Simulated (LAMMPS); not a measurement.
Melts of Cu (fcc) with 50 % of Cu sites Ni cooled to 300 K at several rates.

Model: classical MD, pair style eam, the elements' _u3.eam files (universal-3 set of Foiles, Baskes and Daw); code LAMMPS.

```
cooling rate (K/s)  energy above the crystal                state                  density  coordination number of Cu by Ni       rough cost
------------------  ------------------------  -------------------  -----------------------  -------------------------------  ---------------
1e+12                          0.037 eV/atom         crystallised  8.72 g/cm³ (one sample)         6.06 (counted to 3.14 Å)  40 core-minutes
1e+13                          0.087 eV/atom  partly crystallised  8.56 g/cm³ (one sample)         6.21 (counted to 3.26 Å)   7 core-minutes
1e+14                          0.091 eV/atom                glass  8.54 g/cm³ (one sample)         6.40 (counted to 3.30 Å)   5 core-minutes
```

Costs are rough and include melting and analysis.

Caution (rows 1e+12; 1e+13): the cell keeps the atom count and shape of the starting crystal, which eases freezing.
